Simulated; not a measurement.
## A computed series for ZnSe: response to strain

Take ZnSe in the zinc blende structure (space group F-43m, No. 216) as the base.

```
ZnSe
1.0
    0.00000     2.86650     2.86650
    2.86650     0.00000     2.86650
    2.86650     2.86650     0.00000
Se Zn
1 1
Direct
  0.75000   0.75000   0.75000
  0.00000   0.00000   0.00000
```

Cartesian axes are those of the cell as printed.

Strains are applied to the cell and any free atomic positions relax; under biaxial strain the out-of-plane vector relaxes too; under stress the whole cell relaxes.

All numbers come from PBE (PAW; 420 eV plane waves; without spin-orbit coupling).

Candidates:
(a) biaxial strain −3.98 %, plane normal [001], relaxed out of plane
(b) tensor shear ε_yz = +2.62 %
(c) uniaxial stress, 0.5 GPa compression along z
(d) biaxial strain −4.83 %, plane normal [001], relaxed out of plane
(e) strain tensor (xx, yy, zz, yz, xz, xy) = (−1.71, −1.41, +0.74, +0.75, +0.28, +1.16) %

Notes on the quantities. energy relative to the base: free energy F.

**Question.** Order them by energy relative to the base, highest first.

**Answer.** (d) biaxial strain −4.83 %, plane normal [001], relaxed out of plane (+28 meV/atom), (a) biaxial strain −3.98 %, plane normal [001], relaxed out of plane (+19 meV/atom), (b) tensor shear ε_yz = +2.62 % (+7.5 meV/atom), (e) strain tensor (xx, yy, zz, yz, xz, xy) = (−1.71, −1.41, +0.74, +0.75, +0.28, +1.16) % (+5.6 meV/atom), (c) uniaxial stress, 0.5 GPa compression along z (+0.4 meV/atom)

Stability under load was not tested beyond the relaxation.
